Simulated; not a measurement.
Results of PBE (PAW) for antifluorite Na2S.

Run with plane-wave cutoff 500 eV, 8×8×8 k mesh, gaussian smearing 0.02 eV, scalar-relativistic PAW data made under PBE.

Cell (relaxed at this level):

```cif
data_Na8S4
_chemical_formula_sum 'Na8 S4'
_space_group_name_H-M_alt 'Fm-3m'
_space_group_IT_number 225
_space_group_name_Hall '-F 4 2 3'
_cell_length_a 6.56792
_cell_length_b 6.56792
_cell_length_c 6.56792
_cell_angle_alpha 90.000
_cell_angle_beta 90.000
_cell_angle_gamma 90.000
loop_
_atom_site_label
_atom_site_type_symbol
_atom_site_symmetry_multiplicity
_atom_site_Wyckoff_symbol
_atom_site_fract_x
_atom_site_fract_y
_atom_site_fract_z
_atom_site_occupancy
Na1 Na 8 c 0.25000 0.25000 0.25000 1
S1 S 4 a 0.00000 0.00000 0.00000 1
```
(The calculation used a cell of 3 atoms; values per cell refer to that cell.)

Q: Estimate the band gap that the calculation returns.

A: 
- band gap = 2.45 eV (on the SCF k mesh)

The program is an electronic-structure code.
